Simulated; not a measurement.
Gaps of 9 crystals under uniaxial stress along [001]

Cells relaxed with PBEsol to the stress (compression positive), bands by PBEsol with spin-orbit coupling, rigid bands (plane waves, PAW). The strain is along the load.

```
Crystal                  gap unloaded (eV)  tension (GPa)  strain (%)  gap (eV)  compression (GPa)  strain (%)  gap (eV)
-----------------------  -----------------  -------------  ----------  --------  -----------------  ----------  --------
zincblende InP (F-43m)               0.542          -1.00        1.68     0.480               2.00       -3.88     0.459
zincblende CdS (F-43m)               0.997          -1.00        3.25     0.936               1.00       -4.18     0.911
zincblende BP (F-43m)                1.102          -2.00        0.63     1.052               1.00       -0.32     1.048
zincblende ZnSe (F-43m)              1.114          -1.00        1.94     1.056               2.00       -4.52     1.055
zincblende GaP (F-43m)               1.427          -1.00        1.01     1.370               1.00       -1.04     1.305
zincblende AlP (F-43m)               1.433          -1.00        1.17     1.389               1.00       -1.25     1.328
zincblende BeTe (F-43m)              1.541          -1.00        1.28     1.486               1.00       -1.32     1.416
rocksalt TlBr (Fm-3m)                1.600          -1.00        2.61     1.664               1.00       -1.86     1.539
rocksalt MgS (Fm-3m)                 2.697          -1.00        0.77     2.655               2.00       -1.37     2.630
```

### Question
Work out the change of the gap per unit strain on each side. Which crystal answers most strongly to tension, and does the size follow the gap?

### Answer
| Crystal | tension (eV) | compression (eV) |
|---|---|---|
| InP (F-43m) | -3.7 | 2.1 |
| CdS (F-43m) | -1.9 | 2.1 |
| BP (F-43m) | -7.9 | 17 |
| ZnSe (F-43m) | -3.0 | 1.3 |
| GaP (F-43m) | -5.6 | 12 |
| AlP (F-43m) | -3.8 | 8.4 |
| BeTe (F-43m) | -4.3 | 9.5 |
| TlBr (Fm-3m) | 2.5 | 3.3 |
| MgS (Fm-3m) | -5.5 | 4.9 |

Strongest under tension, with those that 0.01 eV in the gaps can't tell from it: BP (F-43m), GaP (F-43m), MgS (Fm-3m). The rank correlation of the size under tension with the unloaded gap is 0.18. In 8 of 9 crystals the two values differ in sign, which marks a turning point of the gap near zero load.

Gaps are resolved to about 0.01 eV, and the values are means up to the load shown; the lowest valley can differ between crystals and loads. Every relaxation keeps its starting phase, so transitions and fracture can't show.

CdS (F-43m) is not the form stable at room temperature and pressure; it is a metastable, high-pressure, high- or low-temperature or hypothetical form. TlBr (Fm-3m) is not the form stable at room temperature and pressure; it is a metastable, high-pressure, high- or low-temperature or hypothetical form.
